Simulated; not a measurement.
**HgS: response to strain**

Consider HgS in the zinc blende structure (space group F-43m, No. 216; a = 5.8119 Å). Axes: x, y, z lie along the cube axes.

Strains are applied to the cell and any free atomic positions relax; under biaxial strain the out-of-plane vector relaxes too.

All numbers come from LDA (PAW; 420 eV plane waves; no spin-orbit coupling).

Candidates:
(a) biaxial strain −1.50 %, plane normal [001], relaxed out of plane
(b) biaxial strain +2.00 %, plane normal [001], relaxed out of plane
(c) biaxial strain +3.00 %, plane normal [001], relaxed out of plane
(d) biaxial strain −1.00 %, plane normal [001], relaxed out of plane

Notes on the quantities. energy relative to the base: free energy F.

**Question.** Order them by energy relative to the base, highest first.

**Answer.** (c) biaxial strain +3.00 %, plane normal [001], relaxed out of plane (+5.7 meV/atom), (b) biaxial strain +2.00 %, plane normal [001], relaxed out of plane (+2.6 meV/atom), (a) biaxial strain −1.50 %, plane normal [001], relaxed out of plane (+1.5 meV/atom), (d) biaxial strain −1.00 %, plane normal [001], relaxed out of plane (+0.7 meV/atom)

The mesh was chosen for an insulator and is coarse for the gapless case. No phonon test of stability was made. The final runs are not spin-polarised.
